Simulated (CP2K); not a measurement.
# A short convergence ladder for SnS₂ (P-3m1, 3 atoms in the cell)

```
CELL_PARAMETERS angstrom
      3.63175     0.00000     0.00000
     -1.81587     3.14519     0.00000
      0.00000     0.00000     5.87050
ATOMIC_POSITIONS crystal
  Sn 0.00000 0.00000 0.00000
  S  0.33333 0.66667 0.25000
  S  0.66667 0.33333 0.75000
```

Base method: PBE, GPW, DZVP-MOLOPT-SR-GTH basis, GTH-PBE potentials (GTH_POTENTIALS) (CP2K).

Base settings: CUTOFF = 400 Ry; REL_CUTOFF = 50 Ry; SMEAR/METHOD = FERMI_DIRAC; ELECTRONIC_TEMPERATURE = 580.23 K; KPOINTS/SCHEME = MACDONALD 4 4 2 0.125 0.125 0.25; XC_FUNCTIONAL = PBE; Sn/BASIS_SET = DZVP-MOLOPT-SR-GTH; Sn/POTENTIAL = GTH-PBE-q4; S/BASIS_SET = DZVP-MOLOPT-SR-GTH; S/POTENTIAL = GTH-PBE-q6.

**The size of the supercell around a displaced atom**

On SnS₂ (P-3m1, 3 atoms in the cell), and larger cells.

Steps: 1 x 1 x 1 supercell, one Sn atom moved by 0.02 angstrom along z; 2 x 1 x 1 supercell, one Sn atom moved by 0.02 angstrom along z; then the same in 2 x 2 x 1, 2 x 2 x 2 and 3 x 2 x 2 supercells. The mesh is thinned in proportion up to 2 x 2 x 2. The 3 x 2 x 2 cell keeps the 2 x 2 x 1 mesh of the cell before it, so its sampling along the tripled axis is denser and the last step isn't one of size alone.

Only quantities that move along the ladder and can be compared are tabulated.

| atoms | largest change of a force by the displacement (eV/Å) |
|---|---|
| 3 | 0.3768 |
| 6 | 0.2720 |
| 12 | 0.2150 |
| 24 | 0.2182 |
| 36 | 0.2046 |

Smallest size that holds the largest change of a force by the displacement within 0.005 eV/Å: not settled: the last two steps still differ by 0.014 eV/Å, over half the tolerance, so the ladder does not show it.

On the base run: the starting cell has typed, rounded lattice constants, without a prior relaxation at this level. Its lattice was rescaled by up to half a per cent. Values carry the incompleteness of an atom-centred basis. In the base run, with a pressure of about 6 GPa the cell is away from its equilibrium volume at this level.
